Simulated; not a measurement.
Band offsets of Ge less Si at a (111) junction, both in the diamond type, with Ge strained in the plane to the lattice of Si, plain interfaces, from a 4/5 superlattice relaxed at PBE. Every level ran on that geometry; hybrids on coarser meshes.

Methods: PBE (plane waves to 420 eV, PAW); HSE06 (plane waves to 420 eV, PAW); HSE06 with spin-orbit coupling (plane waves to 420 eV, PAW). Geometries and values that name no level are of the first. Values not marked SOC have no spin–orbit coupling; PBE gaps are too small against experiment. Its k-point mesh 9×9×1, Fermi–Dirac width 0.01 eV. HSE06 ran on meshes of its own (6×6×2, 6×6×1); its edges and gaps are taken over the mesh and over extra points off it, mostly where PBE has its edges.

```tsv
level	valence offset (eV)	conduction offset (eV)	alignment
HSE06	+1.03	+0.19	–
HSE06+SOC	+1.13	+0.19	type II
```

Q: Why is there no PBE row?

A: PBE closes the gap, or all but closes it, in a layer or in the superlattice, so band counts don't tell its edges and its line-up can't be trusted.
